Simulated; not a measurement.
This concerns the energy of one form of CaCl over another. The value is E(A) − E(B), in meV per atom.

A: CaCl (CsCl type, Pm-3m), 2 atoms in the cell; this is a structure built by hand that this text hasn't matched to a measured one; metallic (partly filled levels) with PBE, k-point mesh 10×10×10 on the run's own vectors.
```
CaCl
1.0
    3.62002     0.00000     0.00000
    0.00000     3.62002     0.00000
    0.00000     0.00000     3.62002
Ca Cl
1 1
Cartesian
  0.00000   0.00000   0.00000
  1.81001   1.81001   1.81001
```

B: CaCl (rock salt, Fm-3m), 2 atoms in the cell; this is a structure built by hand that this text hasn't matched to a measured one; metallic (partly filled levels) with PBE, k-point mesh 10×10×10 on the run's own vectors.
```
CELL_PARAMETERS angstrom
      0.00000     2.90752     2.90752
      2.90752     0.00000     2.90752
      2.90752     2.90752     0.00000
ATOMIC_POSITIONS crystal
  Ca 0.00000 0.00000 0.00000
  Cl 0.50000 0.50000 0.50000
```

All numbers come from an electronic-structure code, plane waves with PAW, the program's default PAW set, cutoff 500 eV (420 eV for the PBE relaxations). Both forms were run without spin polarisation, though each cell has an odd number of electrons, so a magnetic state wasn't ruled out. The structures are at rest with PBE; other levels are single points on them. Neutral cells; Fermi-Dirac smearing of at most 0.05 eV in the solids, energies taken to zero width. The lattices are those relaxed with PBE, so at other levels the solids can be strained. A dispersion term (D3(BJ), or D4 for r2SCAN) was computed beside these levels and is taken off wherever the name lacks it. No zero-point or thermal terms. No phonons were computed, so the higher form may be unstable once its symmetry is let go.

Problem. Predict the value from r2SCAN.

Solution. 264 meV/atom for A less B, so CaCl (rock salt, Fm-3m) (B) lies lower.
